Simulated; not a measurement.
## Input and output of a self-consistent single point for Na₂H₄CdO₁₀Se₂ (P2_1/c, 38 atoms in the cell) (unnamed code)

Method of the run: PBEsol, default PAW files made with PBE (plane waves; the unnamed code).

Input:

Unnamed-code input:
```yaml
crystal:
  lattice:
    - [5.99279500, 0.00000000, 0.00000000]
    - [0.00000000, 13.32031700, 0.00000000]
    - [-1.58605400, 0.00000000, 5.54583700]
  atoms:
    - { symbol: Na, position_ang: [3.07611559, 1.62641071, 1.35152048] }
    - { symbol: Na, position_ang: [2.12365241, 8.28656921, 1.42139802] }
    - { symbol: Na, position_ang: [1.33062541, 11.69390629, 4.19431652] }
    - { symbol: Na, position_ang: [2.28308859, 5.03374779, 4.12443898] }
    - { symbol: H, position_ang: [2.88558806, 2.06464913, 4.72505312] }
    - { symbol: H, position_ang: [0.72812594, 8.72480763, 3.59370238] }
    - { symbol: H, position_ang: [1.52115294, 11.25566786, 0.82078388] }
    - { symbol: H, position_ang: [3.67861506, 4.59550936, 1.95213462] }
    - { symbol: Cd, position_ang: [0.00000000, 0.00000000, 0.00000000] }
    - { symbol: Cd, position_ang: [-0.79302700, 6.66015850, 2.77291850] }
    - { symbol: O, position_ang: [1.72582215, 2.65873527, 3.26927091] }
    - { symbol: O, position_ang: [1.88789185, 9.31889377, 5.04948459] }
    - { symbol: O, position_ang: [2.68091885, 10.66158173, 2.27656609] }
    - { symbol: O, position_ang: [2.51884915, 4.00142323, 0.49635241] }
    - { symbol: O, position_ang: [0.92788887, 0.52482049, 1.99206465] }
    - { symbol: O, position_ang: [4.27187913, 7.18497899, 0.78085385] }
    - { symbol: O, position_ang: [3.47885213, 12.79549651, 3.55377235] }
    - { symbol: O, position_ang: [0.13486187, 6.13533801, 4.76498315] }
    - { symbol: O, position_ang: [0.40623878, 0.74060963, 4.59139845] }
    - { symbol: O, position_ang: [3.20747522, 7.40076813, 3.72735705] }
    - { symbol: O, position_ang: [4.00050222, 12.57970737, 0.95443855] }
    - { symbol: O, position_ang: [1.19926578, 5.91954887, 1.81847995] }
    - { symbol: O, position_ang: [5.06302964, 2.27111405, 2.83614104] }
    - { symbol: O, position_ang: [-1.44931564, 8.93127255, 5.48261446] }
    - { symbol: O, position_ang: [-0.65628864, 11.04920295, 2.70969596] }
    - { symbol: O, position_ang: [5.85605664, 4.38904445, 0.06322254] }
    - { symbol: Se, position_ang: [0.49884039, 1.58258686, 3.17671089] }
    - { symbol: Se, position_ang: [3.11487361, 8.24274536, 5.14204461] }
    - { symbol: Se, position_ang: [3.90790061, 11.73773014, 2.36912611] }
    - { symbol: Se, position_ang: [1.29186739, 5.07757164, 0.40379239] }
    - { symbol: H, position_ang: [3.75546382, 2.63742277, 5.51810781] }
    - { symbol: H, position_ang: [-0.14174982, 9.29758127, 2.80064768] }
    - { symbol: H, position_ang: [0.65127718, 10.68289423, 0.02772918] }
    - { symbol: H, position_ang: [4.54849082, 4.02273573, 2.74518931] }
    - { symbol: O, position_ang: [3.28468857, 1.94743035, 5.39776315] }
    - { symbol: O, position_ang: [0.32902543, 8.60758885, 2.92099235] }
    - { symbol: O, position_ang: [1.12205243, 11.37288665, 0.14807385] }
    - { symbol: O, position_ang: [4.07771557, 4.71272815, 2.62484465] }
basis:
  ecutwfc: 420.0 eV
kpoints:
  mp_grid: { grid: [3, 2, 3] }
hamiltonian:
  xc: pbesol
  pseudopotentials: { kind: paw }
scf:
  occupations: { method: gaussian, width: 0.2 eV }
output:
  forces: true
  eigenvalues: true
  stress: true
```

Log, with long lists cut:

```
WARN dft: RAYON_NUM_THREADS=1 ignored (pool sized by the plan → 1); use --threads N
Pseudopotentials: kind: paw
Pseudopotential: Na, paw, valence charge 9
Pseudopotential: H, paw, valence charge 1
Pseudopotential: Cd, paw, valence charge 20
Pseudopotential: O, paw, valence charge 6
Pseudopotential: Se, paw, valence charge 16
Crystal: 38 atoms, lattice volume = 442.702 Å³
Basis set: ecut = 420 eV, 8657 PW (Γ), exchange–correlation on 90×180×80 points (8 copies of the dense FFT grid, shifted against one another)
Bands: 172, of which v1, the nominal top of the filled ones, is band 134 counted from 1 (133 counted from 0)
Symmetry: 4 space group operations
Space group: P21/c (ITA 14), of the structure as read, at distance tolerance 7.6e-5 Å
k-points: 10 of 18
PAW frozen core: Na, regenerated for the run's functional, and the local potential with it
PAW frozen core: Cd, regenerated for the run's functional, and the local potential with it
PAW frozen core: O, regenerated for the run's functional, and the local potential with it
PAW frozen core: Se, regenerated for the run's functional, and the local potential with it
Initial density: superposition of atomic densities (neutral atoms: chi_scale 0, normalization atom), corrected by the library's trained network
Initial wavefunctions: pseudopotential atomic-orbital guess
Eigensolver: davidson
Functional: x = pbesol(κ = 0.804, μ = 0.12345679012345678), c = pbesol(β = 0.046)
SCF iter   1: F=—  HF=-55295.126241 eV  |F-HF|=—  |Δ(HF+E_count)|=         —  Δρ=1.16e-2  dr2=4.68e-1  ethr=1.77e-3  ⟨swp⟩=5.7  Hψ=7220  notcnv=0  defer=37
all-band conjugate gradients solve this SCF's bands
preconditioner: auto → Resta (q_TF=auto, 2.509 Å⁻¹)
SCF iter   2: F=—  HF=-55294.984514 eV  |F-HF|=—  |Δ(HF+E_count)|=   1.42e-1  Δρ=2.30e-3  dr2=1.19e-2  ethr=1.75e-4  ⟨swp⟩=2.0  Hψ=2803  notcnv=0  defer=45
SCF iter   3: F=—  HF=-55294.980125 eV  |F-HF|=—  |Δ(HF+E_count)|=   4.39e-3  Δρ=1.00e-3  dr2=3.27e-3  ethr=4.44e-6  ⟨swp⟩=2.4  Hψ=2665  notcnv=0  defer=45
SCF iter   4: F=—  HF=-55294.979938 eV  |F-HF|=—  |Δ(HF+E_count)|=   1.87e-4  Δρ=5.46e-4  dr2=1.05e-3  ethr=1.22e-6  ⟨swp⟩=2.0  Hψ=2005  notcnv=0  defer=45
SCF iter   5: F=—  HF=-55294.979798 eV  |F-HF|=—  |Δ(HF+E_count)|=   1.40e-4  Δρ=1.59e-4  dr2=1.16e-4  ethr=3.90e-7  ⟨swp⟩=2.0  Hψ=2195  notcnv=0  defer=45
SCF iter   6: F=—  HF=-55294.979817 eV  |F-HF|=—  |Δ(HF+E_count)|=   1.84e-5  Δρ=6.06e-5  dr2=1.51e-5  ethr=4.33e-8  ⟨swp⟩=2.0  Hψ=2648  notcnv=0  defer=45
SCF iter   7: F=—  HF=-55294.979568 eV  |F-HF|=—  |Δ(HF+E_count)|=   2.49e-4  Δρ=2.66e-5  dr2=2.70e-6  ethr=5.65e-9  ⟨swp⟩=2.1  Hψ=2173  notcnv=0  defer=45
SCF iter   8: F=—  HF=-55294.979569 eV  |F-HF|=—  |Δ(HF+E_count)|=   1.11e-6  Δρ=7.76e-6  dr2=1.74e-7  ethr=1.01e-9  ⟨swp⟩=3.0  Hψ=2445  notcnv=0  defer=45
SCF iter   9: F=-55294.979570 eV  HF=-55294.979570 eV  |F-HF|=3.16e-8  |Δ(HF+E_count)|=   2.62e-7  Δρ=4.51e-6  dr2=8.19e-8  ethr=3.73e-11  ⟨swp⟩=11.6  Hψ=8603  notcnv=0
SCF 1 converged in 9 iterations: F = -55294.979570 eV  dr2 = 8.19e-8
SCF converged after 9 iterations
Free energy (F): -55294.979570 eV
Harris-Foulkes:  -55294.979570 eV  (|F-HF|=3.16e-8)
Internal energy: -55294.979570 eV  (E = F + TS)
E sigma→0 (E₀):  -55294.979570 eV
Fermi energy:    5.258106 eV
--- Per-component energies (eV) ---
  E_band       = -4297.691176
  E_kinetic    = 5617.960330
  E_local      = -33989.311666  (includes V_loc(G=0)·N_el)
  E_nonlocal   = -778.449907
  E_hartree    = 14504.717108
  E_xc         = -2438.037353
  E_vxc        = -2985.487396  (∫ρ·V_xc dr)
  E_paw        = -19621.090816  (= ΣΔE_a)
  E_vpaw       = -1171.869262  (= ΣTr[D̂ρ^β])
  E_aug_tail   = 0.034306  (compensation charges beyond the density's cutoff)
  E_ewald      = -18596.443826
  E_core_change = 5.642254  (= ΣΔE_core)
  E_smearing   = -0.000000  (= −TS)
  E_closure    = -0.000000  (closes the sum)
  Σ components = -55294.979570   (vs F -55294.979570, Δ=0.00e0)
--- Forces (eV/Å), atoms counted from 1 ---
  atom   1  Na    -0.08974981     0.00095371     0.13536161
  atom   2  Na     0.08974981     0.00095371    -0.13536161
  atom   3  Na     0.08974981    -0.00095371    -0.13536161
  atom   4  Na    -0.08974981    -0.00095371     0.13536161
  atom   5  H     -8.91660963     2.16615250   -14.95280590
  atom   6  H      8.91660963     2.16615250    14.95280590
   [... 27 lines left out ...]
  atom  34  H      5.95600138    -8.44212796     1.90994114
  atom  35  O      2.91848312   -10.33503673    12.87283174
  atom  36  O     -2.91848312   -10.33503673   -12.87283174
  atom  37  O     -2.91848312    10.33503673   -12.87283174
  atom  38  O      2.91848312    10.33503673    12.87283174
  max |Σ_I F_I| component: 3.55e-15 eV/Å
--- Stress (GPa, compression-positive) ---
       11.692255      -0.000000       9.413643
       -0.000000      11.698268      -0.000000
        9.413644      -0.000000      17.480903
  P = ⅓ Tr σ = 13.6238 GPa (136.238 kbar)
  The stress holds the Pulay correction. Without it, at fixed plane waves, as pw.x and ABINIT print it: P = 12.9414 GPa
--- Band table (eV; the first three rows and the last of 10) ---
  k-point 0: bands = ["-95.9563", "-95.9563", "-57.1036", "-57.1036", "-57.0980", "-57.0980", "-57.0749", "-57.0749", "-45.7395", "-45.7395", "-45.7395", "-45.7395", "-45.7295", "-45.7295", "-45.7295", "-45.7295", "-45.7233", "-45.7232", "-45.7232", [...]
  k-point 1: bands = ["-95.9563", "-95.9563", "-57.1036", "-57.1036", "-57.0980", "-57.0980", "-57.0749", "-57.0749", "-45.7395", "-45.7395", "-45.7395", "-45.7395", "-45.7295", "-45.7295", "-45.7295", "-45.7295", "-45.7232", "-45.7232", "-45.7232", [...]
  k-point 2: bands = ["-95.9563", "-95.9563", "-57.1036", "-57.1036", "-57.0980", "-57.0980", "-57.0749", "-57.0749", "-45.7395", "-45.7395", "-45.7395", "-45.7395", "-45.7295", "-45.7295", "-45.7295", "-45.7295", "-45.7232", "-45.7232", "-45.7232", [...]
  k-point 9: bands = ["-95.9563", "-95.9563", "-57.1036", "-57.1036", "-57.0980", "-57.0980", "-57.0749", "-57.0749", "-45.7395", "-45.7395", "-45.7395", "-45.7395", "-45.7295", "-45.7295", "-45.7295", "-45.7295", "-45.7232", "-45.7232", "-45.7232", [...]
```

The run converged in 9 iterations.

The starting cell comes from a database of published, mostly measured structures (it also holds non-ambient and calculated ones), without a prior relaxation at this level. Its lattice was rescaled by a random factor within 2.5 % of one. The water molecules' O–H bonds are much too short here, as is common where hydrogen positions come from X-ray diffraction. Forces on these hydrogens reach 17.5 eV/Å, and the squeezed bonds also add much to the pressure of about 14 GPa, so it doesn't tell how far the cell is from its equilibrium volume. The hydrogens should be relaxed first. The unnamed code's pressure includes its estimate of the finite-basis (Pulay) stress. Without the estimate this run gives 12.94 GPa.

Cost on one core of a shared machine: roughly 30 s.
